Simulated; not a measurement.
For SnS₂ (model structure, started from the CdCl2 type, R-3m, No. 166, 3 atoms in the cell), PBE (plane waves, PAW) gives:

```
Quantity                                Result
------------------------------  --------------
equilibrium lattice constant a         3.702 Å
c axis length                         21.000 Å
formation enthalpy              -0.398 eV/atom
```

### Question
What does PBE-D3(BJ) (plane waves, PAW) give for the same quantities?

### Answer

- lattice constant a: 3.668 Å (decreases by 0.9 %)
- lattice parameter c: 17.736 Å (decreases by 16 %)
- formation enthalpy: -0.440 eV/atom (moves by -0.042 eV/atom)

Changes are worked out from the printed values. PBE without dispersion barely binds the layers, so its c axis is only loosely fixed: a stress of 0.02 GPa was left along c, and the change in c and in volume is rough.

Unless a cell is named, each level is at its own relaxed cell (PBE 27.70, PBE-D3(BJ) 22.96 Å³/atom).

Levels without +SOC leave out spin–orbit coupling, which shifts energies and cells of such heavy elements.

The program's density-functional and Hartree–Fock values are scalar-relativistic unless marked +SOC, with PAW data made under PBE.

A model structure was made by putting elements into a prototype or built by hand; it is no filed structure, need not be a known phase, and can be a saddle point held by its symmetry.
